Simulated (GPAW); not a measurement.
# A short convergence ladder for ZrC (Fm-3m, 2 atoms in the cell)

```xyz
2
Lattice="0.0000 2.3571 2.3571 2.3571 0.0000 2.3571 2.3571 2.3571 0.0000" Properties=species:S:1:pos:R:3 pbc="T T T"
Zr     0.0000     0.0000     0.0000
C      2.3571     2.3571     2.3571
```

Base method: PBE, GPAW PAW datasets PBE (gpaw-data 1.0.1) (plane waves; GPAW).

Base settings: mode = pw; ecut = 900 eV; xc = PBE; kpts = 7 7 7; mesh shift (steps) = 0 0 0; occupations.name = fermi-dirac; occupations.width = 0.1 eV; nbands = -6; symmetry.symmorphic = false; symmetry.tolerance = 0.0005.

Core times come from one kind of shared machine, to one figure; runs under 30 s give none.

**The force threshold of a relaxation**

On ZrC (I4mm, 2 atoms in the cell): one atom moved by 0.15 angstrom.

In this ladder: convergence.density = 1e-05 e/electron; optimizer = LBFGS.

The mesh stays at the base's, so the ladder's end is converged at best in this setting alone.

Only quantities that move along the ladder and can be compared are tabulated.

```tsv
fmax	free energy less the last step's (meV/atom)	largest force left (eV/Å)	relaxation steps	core time / last (rough)
0.2 eV/Å	0.17	0.0678	2	0.7
0.05 eV/Å	0.00	0.0028	3	1
0.02 eV/Å	0.00	0.0028	3	1
0.001 eV/Å	0.00	0.0010	4	1
```

Coarsest fmax that holds the largest force left within 0.02 eV/Å of the last step, with all finer ones: 0.05 eV/Å; the step before is off by 0.067 eV/Å.

Coarsest fmax that holds the free energy within 0.05 meV/atom of the last step, with all finer ones: 0.05 eV/Å; the step before is off by 0.17 meV/atom.

On the base run: the starting cell has typed, rounded lattice constants, without a prior relaxation at this level. Its lattice was rescaled by up to half a per cent.
